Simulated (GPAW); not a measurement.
A self-consistent single point of C (P-1, 2 atoms in the cell) with GPAW

Method: PBE, GPAW PAW datasets PBE (gpaw-data 1.0.1) (plane waves; GPAW).

Input:

```python
from ase import Atoms
from ase.units import GPa
from gpaw import GPAW, PW, FermiDirac

atoms = Atoms(['C', 'C'],
              cell=[[2.181633, 0.000000, 0.000000],
                    [-1.090816, 1.889349, 0.000000],
                    [0.000000, 0.000000, 3.542085]],
              positions=[[-0.020811, 1.200007, 0.865137],
                         [1.111628, 0.689342, 2.676948]],
              pbc=True)

calc = GPAW(mode=PW(900),
            xc='PBE',
            kpts={'size': (10, 10, 6), 'gamma': True},
            occupations=FermiDirac(0.1),
            nbands=-10,
            symmetry={'symmorphic': False, 'tolerance': 0.0005},
            maxiter=100)

atoms.calc = calc

energy = atoms.get_potential_energy()
print('Energy (eV):', round(energy, 6))
forces = atoms.get_forces()
print('Forces (eV/Ang):')
print(forces.round(5))
stress = atoms.get_stress()
print('Stress (GPa, Voigt):', (stress / GPa).round(4))
```

The program printed (abridged):

```
Input parameters:
  kpts: {gamma: True,
         size: (10, 10, 6)}
  maxiter: 100
  mode: {ecut: 900.0000000000001,
         name: pw}
  nbands: -10
  occupations: {fixmagmom: False,
                name: fermi-dirac,
                width: 0.1}
  symmetry: {symmorphic: False,
             tolerance: 0.0005}
  xc: PBE

species:
  C:
    name: Carbon
    Z: 6.0
    valence: 4
    core: 2
    charge: 0.0
    file: C.PBE.gz

    # Using partial waves for C as LCAO basis

Reference energy: -2055.256231  # eV

Spin-paired calculation

Convergence criteria:
 Maximum [total energy] change in last 3 cyles: 0.0005 eV / valence electron
 Maximum integral of absolute [dens]ity change: 0.0001 electrons / valence electron
 Maximum integral of absolute [eigenst]ate change: 4e-08 eV^2 / valence electron
 Maximum number of scf [iter]ations: 100

Symmetries present (total): 2
Symmetries with fractional translations: 0
600 k-points: 10 x 10 x 6 Monkhorst-Pack grid + [1/20,1/20,1/12]
304 k-points in the irreducible part of the Brillouin zone
       k-points in crystal coordinates                weights
   0:     0.00000000    0.00000000    0.00000000          1/600
   1:     0.00000000    0.00000000    0.16666667          2/600
   2:     0.00000000    0.00000000    0.33333333          2/600
   [... 7 lines left out ...]
          ...
 303:     0.50000000    0.50000000    0.50000000          1/600

Wave functions: Plane wave expansion
  Cutoff energy: 900.000 eV
  Number of coefficients (min, max): 886, 917
  Pulay-stress correction: 0.000000 eV/Ang^3 (de/decut=0.000000)

Occupation numbers: Fermi-Dirac:
  width: 0.1000  # eV

Eigensolver

Densities:
  Coarse grid: 16*16*25 grid
  Fine grid: 32*32*50 grid
  Total Charge: 0.000000

Density mixing:
  Method: separate
  Backend: pulay
  Linear mixing parameter: 0.05
  old densities: 5
  Damping of long wavelength oscillations: 50

Hamiltonian:
  XC and Coulomb potentials evaluated on a 32*32*50 grid
  External potential:
    NoExternalPotential

XC parameters: PBE with 2 nearest neighbor stencil

Number of atoms: 2
Number of atomic orbitals: 8
Number of bands in calculation: 14
Number of valence electrons: 8
Bands to converge: occupied

Density initialized from atomic densities
  8 bands from LCAO basis set
  6 bands from random numbers

Atomic positions and initial magnetic moments

Positions:
   0 C     -0.020811    1.200007    0.865137    ( 0.0000,  0.0000,  0.0000)
   1 C      1.111628    0.689342    2.676948    ( 0.0000,  0.0000,  0.0000)

Unit cell:
           periodic     x           y           z      points  spacing
  1. axis:    yes    2.181633    0.000000    0.000000    16     0.1181
  2. axis:    yes   -1.090816    1.889349    0.000000    16     0.1181
  3. axis:    yes    0.000000    0.000000    3.542085    25     0.1417

  Lengths:   2.181633   2.181632   3.542085
  Angles:   90.000000  90.000000 119.999997

Effective grid spacing dv^(1/3) = 0.1316

     iter     time        total  log10-change:
                         energy   eigst   dens
iter:   1 --:--:--    -9.516188
iter:   2 --:--:--    -9.516839   -2.81  -1.62
iter:   3 --:--:--    -9.515204c  -3.21  -1.65
iter:   4 --:--:--    -9.515790c  -4.21  -2.21
iter:   5 --:--:--    -9.515682c  -5.05  -2.49
iter:   6 --:--:--    -9.515723c  -6.07  -2.84
iter:   7 --:--:--    -9.515687c  -5.40  -2.94
iter:   8 --:--:--    -9.515687c  -6.59  -3.75
iter:   9 --:--:--    -9.515687c  -7.93c -4.08c

Converged after 9 iterations.

Dipole moment: (0.000000, -0.000000, -0.000000) |e|*Ang

Energy contributions relative to reference atoms: (reference = -2055.256231)

Kinetic:         +5.574584
Potential:       -5.413083
External:        +0.000000
XC:              -9.713638
Entropy (-ST):   -0.024074
Local:           +0.048487
SIC:             +0.000000
--------------------------
Free energy:     -9.527724
Extrapolated:    -9.515687

Showing only first 2 kpts
 Kpt  Band  Eigenvalues  Occupancy
  0     2      0.83364    2.00000
  0     3     15.27828    0.00000
  0     4     15.90874    0.00000
  0     5     16.93148    0.00000

  1     2      3.82249    2.00000
  1     3     15.41598    0.00000
  1     4     15.97543    0.00000
  1     5     16.74236    0.00000

Fermi level: 9.21656

No gap
No difference between direct/indirect transitions
Energy (eV): -9.515687

Forces in eV/Ang:
  0 C    -0.31489   -0.50490   -0.39695
  1 C     0.31489    0.50490    0.39695

Stress tensor:
     0.058561     0.001332     0.004808
     0.001332     0.050698     0.001096
     0.004808     0.001096     0.034864
Stress (GPa, Voigt): [9.3826 8.1227 5.5859 0.1756 0.7703 0.2134]
```

The run converged in 9 iterations. GPAW prints stress with tension positive.

At such cutoffs GPAW's stress carries a finite-basis (Pulay) error, which enters relaxed cells too; its log prints stress with tension positive.

The starting cell was generated: these elements placed on a structure prototype, without a prior relaxation; it need not be a known phase or ordering of this composition. Its atoms were displaced at random from the sites of space group no. 194.

Cost on one core of a shared machine: roughly 90 s.
